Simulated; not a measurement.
Take V in the bcc (W type) structure (space group Im-3m, No. 229; a = 2.997 Å) as the base. Axes: x, y, z lie along the cube axes.

Calculations: PBE/PAW, no spin-orbit coupling.

For the base:

- Shortest interatomic distance = 2.596 Å
- Band gap = zero

Perturbation: a free-standing slab of 4 layers (4 atoms, 1 a layer) is cut normal to [110], with 15 Å of vacuum and the in-plane cell held at bulk.

Question: Predict the new excess energy per area of both faces, shortest interatomic distance, change of the spacing d23 from its bulk value of 2.119 Å, change of the spacing d12 from its bulk value of 2.119 Å and band gap.

Answer: The excess energy per area of both faces (slab less bulk energy over the cell's area: twice a surface energy) comes out as 4.8 J/m² (uncertain by up to 0.1 J/m²); the shortest interatomic distance drops by 0.114 Å to 2.482 Å; the change of the spacing d23 from its bulk value of 2.119 Å is +0.4 %; the change of the spacing d12 from its bulk value of 2.119 Å amounts to -6.6 %; the band gap stays zero.

The excess energy carries the mismatch between the slab's and the bulk's meshes. Whether these cells are dynamically stable was not tested. Starting moments died away, wholly or in part, for the base; another magnetic solution may exist. The final runs are not spin-polarised.
